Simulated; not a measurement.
**Input and output of a self-consistent single point for BaZrS₃ (Pnma, 20 atoms in the cell) (unnamed code)**

Method: PBE, PAW files (plane waves; the unnamed code).

Input:

Unnamed-code input:
```yaml
crystal:
  lattice:
    - [7.173016, 0.000000, 0.000000]
    - [0.000000, 10.096046, 0.000000]
    - [0.000000, 0.000000, 7.101703]
  atoms:
    - { symbol: Ba, position: [0.043030, 0.250000, 0.008750] }
    - { symbol: Ba, position: [0.956970, 0.750000, 0.991250] }
    - { symbol: Ba, position: [0.456970, 0.750000, 0.508750] }
    - { symbol: Ba, position: [0.543030, 0.250000, 0.491250] }
    - { symbol: Zr, position: [0.000000, 0.000000, 0.500000] }
    - { symbol: Zr, position: [0.500000, 0.000000, 0.000000] }
    - { symbol: Zr, position: [0.500000, 0.500000, 0.000000] }
    - { symbol: Zr, position: [0.000000, 0.500000, 0.500000] }
    - { symbol: S, position: [0.994160, 0.250000, 0.560900] }
    - { symbol: S, position: [0.005840, 0.750000, 0.439100] }
    - { symbol: S, position: [0.505840, 0.750000, 0.060900] }
    - { symbol: S, position: [0.494160, 0.250000, 0.939100] }
    - { symbol: S, position: [0.213260, 0.968180, 0.786620] }
    - { symbol: S, position: [0.786740, 0.031820, 0.213380] }
    - { symbol: S, position: [0.286740, 0.031820, 0.286620] }
    - { symbol: S, position: [0.713260, 0.968180, 0.713380] }
    - { symbol: S, position: [0.713260, 0.531820, 0.713380] }
    - { symbol: S, position: [0.286740, 0.468180, 0.286620] }
    - { symbol: S, position: [0.786740, 0.468180, 0.213380] }
    - { symbol: S, position: [0.213260, 0.531820, 0.786620] }
kpoints:
  mp_grid: { grid: [3, 2, 3], shift: [0.5, 0.5, 0.5] }
hamiltonian:
  xc: pbe
  pseudopotentials: { paw: { folder: ./paw }, kind: paw }
scf:
  occupations: { method: fermi_dirac, width: 0.05 }
output:
  forces: true
  eigenvalues: true
  stress: true
```

Output (repeated stretches shortened):

```
WARN basis.ecutwfc = 420 eV, the default
WARN dft: RAYON_NUM_THREADS=1 ignored (pool sized by the plan → 1); use --threads N
Pseudopotentials: kind: paw
Pseudopotential: Ba, paw, valence charge 10
Pseudopotential: Zr, paw, valence charge 12
Pseudopotential: S, paw, valence charge 6
Crystal: 20 atoms, lattice volume = 514.299 Å³
Basis set: ecut = 420 eV, 10041 PW (Γ), exchange–correlation on 96×144×96 points (8 copies of the dense FFT grid, shifted against one another)
Bands: 100, of which v1, the nominal top of the filled ones, is band 80 counted from 1 (79 counted from 0)
Symmetry: 8 space group operations
Space group: Pnma (ITA 62), of the structure as read, at distance tolerance 8.0e-5 Å
k-points: 4 of 18
Initial density: superposition of atomic densities (chi_scale 0.1, normalization cell, long waves kept (reshape's long-wave potential 0.00 eV rms))
Initial wavefunctions: pseudopotential atomic-orbital guess
Eigensolver: davidson
Functional: x = pbe(κ = 0.804, μ = 0.2195149727645171), c = pbe(β = 0.06672455060314922)
SCF iter   1: F=—  HF=-51397.534413 eV  |F-HF|=—  |Δ(HF+E_count)|=         —  Δρ=2.59e-2  dr2=5.08e0  ethr=3.10e-3  ⟨swp⟩=8.5  Hψ=1970  notcnv=0  defer=6
all-band conjugate gradients solve this SCF's bands
preconditioner: auto → Resta (q_TF=auto, 2.246 Å⁻¹)
SCF iter   2: F=—  HF=-51396.495425 eV  |F-HF|=—  |Δ(HF+E_count)|=    1.04e0  Δρ=1.50e-2  dr2=1.61e0  ethr=3.10e-3  ⟨swp⟩=2.5  Hψ=509  notcnv=0  defer=38
SCF iter   3: F=—  HF=-51396.196220 eV  |F-HF|=—  |Δ(HF+E_count)|=   2.99e-1  Δρ=4.20e-3  dr2=1.56e-1  ethr=1.01e-3  ⟨swp⟩=2.8  Hψ=669  notcnv=0  defer=38
SCF iter   4: F=—  HF=-51396.187635 eV  |F-HF|=—  |Δ(HF+E_count)|=   8.58e-3  Δρ=1.49e-3  dr2=1.49e-2  ethr=9.78e-5  ⟨swp⟩=2.5  Hψ=551  notcnv=0  defer=38
SCF iter   5: F=—  HF=-51396.196350 eV  |F-HF|=—  |Δ(HF+E_count)|=   8.72e-3  Δρ=3.30e-4  dr2=9.52e-4  ethr=9.33e-6  ⟨swp⟩=2.2  Hψ=662  notcnv=0  defer=38
SCF iter   6: F=—  HF=-51396.197212 eV  |F-HF|=—  |Δ(HF+E_count)|=   8.62e-4  Δρ=8.30e-5  dr2=6.78e-5  ethr=5.95e-7  ⟨swp⟩=2.0  Hψ=619  notcnv=0  defer=38
SCF iter   7: F=—  HF=-51396.197915 eV  |F-HF|=—  |Δ(HF+E_count)|=   7.04e-4  Δρ=2.18e-5  dr2=3.47e-6  ethr=4.24e-8  ⟨swp⟩=2.0  Hψ=640  notcnv=0  defer=38
SCF iter   8: F=—  HF=-51396.197918 eV  |F-HF|=—  |Δ(HF+E_count)|=   2.73e-6  Δρ=4.14e-6  dr2=1.12e-7  ethr=2.17e-9  ⟨swp⟩=2.0  Hψ=602  notcnv=0  defer=38
SCF iter   9: F=-51396.197918 eV  HF=-51396.197918 eV  |F-HF|=1.26e-9  |Δ(HF+E_count)|=   9.08e-8  Δρ=1.33e-6  dr2=1.37e-8  ethr=6.25e-11  ⟨swp⟩=16.0  Hψ=2142  notcnv=0
SCF 1 converged in 9 iterations: F = -51396.197918 eV  dr2 = 1.37e-8
SCF converged after 9 iterations
Free energy (F): -51396.197918 eV
Harris-Foulkes:  -51396.197918 eV  (|F-HF|=1.26e-9)
Internal energy: -51396.197918 eV  (E = F + TS)
E sigma→0 (E₀):  -51396.197918 eV
Entropy (-TS):   -0.000000 eV (-0.000 meV/atom)
Fermi energy:    7.717799 eV
--- Per-component energies (eV) ---
  E_band       = -808.369303
  E_kinetic    = 3162.709840
  E_local      = -6280.978990  (includes V_loc(G=0)·N_el)
  E_nonlocal   = 1072.918950
  E_hartree    = 2067.979776
  E_xc         = -2483.953441
  E_vxc        = -2242.646937  (∫ρ·V_xc dr)
  E_paw        = -39935.450580  (= ΣΔE_a)
  E_vpaw       = -656.333833  (= ΣTr[D̂ρ^β])
  E_aug_tail   = -0.000104  (compensation charges beyond the density's cutoff)
  E_ewald      = -8999.423369
  E_smearing   = -0.000000  (= −TS)
  E_closure    = -0.000000  (closes the sum)
  Σ components = -51396.197918   (vs F -51396.197918, Δ=0.00e0)
--- Forces (eV/Å), atoms counted from 1 ---
  atom   1  Ba     0.05794663     0.00000000     0.00584029
  atom   2  Ba    -0.05794663     0.00000000    -0.00584029
  atom   3  Ba    -0.05794663     0.00000000     0.00584029
  atom   4  Ba     0.05794663     0.00000000    -0.00584029
  atom   5  Zr    -0.00000000    -0.00000000     0.00000000
  atom   6  Zr     0.00000000     0.00000000    -0.00000000
  atom   7  Zr     0.00000000     0.00000000    -0.00000000
  atom   8  Zr    -0.00000000     0.00000000     0.00000000
  atom   9  S     -0.03694003     0.00000000     0.01139488
  atom  10  S      0.03694003     0.00000000    -0.01139488
  atom  11  S      0.03694003     0.00000000     0.01139488
  atom  12  S     -0.03694003     0.00000000    -0.01139488
  atom  13  S     -0.01226236    -0.02132045     0.00078261
  atom  14  S      0.01226236     0.02132045    -0.00078261
  atom  15  S      0.01226236     0.02132045     0.00078261
  atom  16  S     -0.01226236    -0.02132045    -0.00078261
  atom  17  S     -0.01226236     0.02132045    -0.00078261
  atom  18  S      0.01226236    -0.02132045     0.00078261
  atom  19  S      0.01226236    -0.02132045    -0.00078261
  atom  20  S     -0.01226236     0.02132045     0.00078261
  max |Σ_I F_I| component: 1.39e-17 eV/Å
--- Stress (GPa, compression-positive) ---
       -1.199258       0.000000       0.000000
        0.000000      -1.256913       0.000000
        0.000000       0.000000      -1.224349
  P = ⅓ Tr σ = -1.2268 GPa (-12.268 kbar)
  The stress holds the Pulay correction. Without it, at fixed plane waves, as pw.x and ABINIT print it: P = -1.2392 GPa
--- Band table (eV) ---
  k-point 0: bands = ["-41.9261", "-41.9260", "-41.9259", "-41.9258", "-19.9497", "-19.9481", "-19.9462", "-19.9456", "-19.9387", "-19.9385", "-19.9378", "-19.9367", "-19.9351", "-19.9346", "-19.9275", "-19.9270", "-19.4171", "-19.4138", "-19.4115", [...]
  k-point 1: bands = ["-41.9260", "-41.9260", "-41.9259", "-41.9259", "-19.9487", "-19.9487", "-19.9425", "-19.9425", "-19.9416", "-19.9416", "-19.9373", "-19.9373", "-19.9317", "-19.9317", "-19.9312", "-19.9312", "-19.4140", "-19.4140", "-19.4116", [...]
  k-point 2: bands = ["-41.9260", "-41.9260", "-41.9259", "-41.9259", "-19.9487", "-19.9487", "-19.9423", "-19.9423", "-19.9415", "-19.9415", "-19.9373", "-19.9373", "-19.9319", "-19.9319", "-19.9313", "-19.9313", "-19.4136", "-19.4136", "-19.4120", [...]
  k-point 3: bands = ["-41.9260", "-41.9260", "-41.9259", "-41.9259", "-19.9487", "-19.9487", "-19.9460", "-19.9460", "-19.9450", "-19.9450", "-19.9373", "-19.9373", "-19.9283", "-19.9283", "-19.9279", "-19.9279", "-19.4131", "-19.4131", "-19.4121", [...]
```

The run converged in 9 iterations.

The starting cell comes from a database of computed structures (which also holds hypothetical and non-ambient phases and stackings), without a prior relaxation at this level. Its lattice was rescaled by a random factor within 2.5 % of one. The unnamed code's pressure includes its estimate of the finite-basis (Pulay) stress. The shifted mesh does not hold Γ, so a gap read on it misses any band edge there.
